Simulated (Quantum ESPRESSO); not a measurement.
## Quick settings and what they miss: MoWSe4 (Cm, 6 atoms in the cell)

Self-consistent single point on a bilayer (one MoSe2 and one WSe2 layer) with a wide vacuum gap along the third axis.

```
MoWSe4
1.0
    2.81290    -1.62432     0.00000
    2.81290     1.62432     0.00000
   -0.00502     0.00000    22.27958
Mo W Se
1 1 4
Direct
  0.33267   0.33267   0.45126
  0.66747   0.66747   0.15062
  0.66605   0.66605   0.52385
  0.33402   0.33402   0.07762
  0.33409   0.33409   0.22366
  0.66594   0.66594   0.37858
```

Computed with PBEsol, GBRV 1.5 ultrasoft (PBESOL) pseudopotentials (plane waves; Quantum ESPRESSO).

Base settings: ecutwfc = 40 Ry; ecutrho = 320 Ry; occupations = fixed; potentials = {Mo: mo_pbesol_v1.uspp.F.UPF, W: w_pbesol_v1.2.uspp.F.UPF, Se: se_pbesol_v1.uspp.F.UPF}; K_POINTS = automatic 7 7 1 0 0 0; nbnd = 30; conv_thr = 1e-09 Ry; mixing_beta = 0.7.

Tight run (finer mesh or higher cutoff; not a proven limit): ecutwfc: 40 Ry → 56 Ry; ecutrho: 320 Ry → 448 Ry; conv_thr: 1e-09 Ry → 7.3e-11 Ry; K_POINTS: automatic 7 7 1 0 0 0 → automatic 10 10 2 0 0 0. It gave top of the valence band (on the code's own zero) 4.14 eV; gap on the k-point mesh 1.45 eV; pressure 3.61 GPa; largest force (vector length) 1.119 eV/Å.

Quick runs, as changes from the base:
- A: the base itself
- B: ecutwfc: 40 Ry → 28 Ry; ecutrho: 320 Ry → 224 Ry; occupations: fixed → smearing; nbnd: 30 → default; pseudopotentials: {Mo: mo_pbesol_v1.uspp.F.UPF, W: w_pbesol_v1.2.uspp.F.UPF, Se: se_pbesol_v1.uspp.F.UPF} → {Mo: mo_lda_v1.uspp.F.UPF, W: w_lda_v1.2.uspp.F.UPF, Se: se_lda_v1.uspp.F.UPF}; K_POINTS: automatic 7 7 1 0 0 0 → automatic 4 4 4 0 0 0; smearing: default → gauss; degauss: default → 0.036749 Ry [LDA (PZ)]
- C: ecutwfc: 40 Ry → 20 Ry; ecutrho: 320 Ry → 160 Ry; occupations: fixed → smearing; nbnd: 30 → default; conv_thr: 1e-09 Ry → 7.3e-05 Ry; K_POINTS: automatic 7 7 1 0 0 0 → automatic 2 2 2 0 0 0; smearing: default → fd; degauss: default → 0.019992 Ry
- D: ecutwfc: 40 Ry → 20 Ry; ecutrho: 320 Ry → 160 Ry; occupations: fixed → smearing; nbnd: 30 → default; K_POINTS: automatic 7 7 1 0 0 0 → automatic 4 4 4 0 0 0; smearing: default → fd; degauss: default → 0.0099958 Ry
- E: conv_thr: 1e-09 Ry → 7.3e-05 Ry; K_POINTS: automatic 7 7 1 0 0 0 → automatic 4 4 4 0 0 0

Energies are extrapolated to zero smearing width, which holds to low order in the width alone (under cold and Methfessel-Paxton smearing the free energy itself is taken).

Dashes: energy of B, another energy zero; pressure of C, E, not trusted under this conv_thr with d or f elements.

Gaps are read on each run's own mesh, which may miss the band edges.

† marks runs with another functional, U, potentials or spin treatment: their distance from the tight run is not a convergence error alone.

The count of work is k-points × plane waves × bands × iterations; it is no time. Core times come from one kind of shared machine and are given to one figure; runs under 30 s give none.

The starting cell comes from a database of computed structures (which also holds hypothetical and non-ambient phases and stackings), without a prior relaxation at this level. Its lattice was rescaled by a random factor within 2.5 % of one. Spin-orbit coupling is off. The base run's pressure of about 3 GPa is averaged over a cell that includes the vacuum, so it is no bulk pressure; it shows that the layers are strained at this level. In the base run, forces exceed 1 eV/Å.

| run | energy less tight (meV/atom) | pressure less tight (GPa) | largest miss in a force vector (eV/Å) | gap on the mesh less tight (eV) | count of work / tight | core time / tight (rough) |
|---|---|---|---|---|---|---|
| A | 15.9 | -0.30 | 0.007 | 0.106 | 0.15 | 0.2 |
| B† | – | -2.01 | 0.344 | 0.240 | 0.13 | 0.2 |
| C | 668.5 | – | 0.365 | 0.338 | 0.014 | 0.04 |
| D | 306.1 | -7.62 | 0.037 | 0.266 | 0.083 | 0.09 |
| E | -4.4 | – | 0.128 | 0.259 | 0.15 | 0.1 |

Among the runs at the tight run's level, the energy misses run from 4.4 to 668.5 meV/atom.

Left out of this page: 1 run of the series outside the window shown, repeating another row's setting, or not comparable.
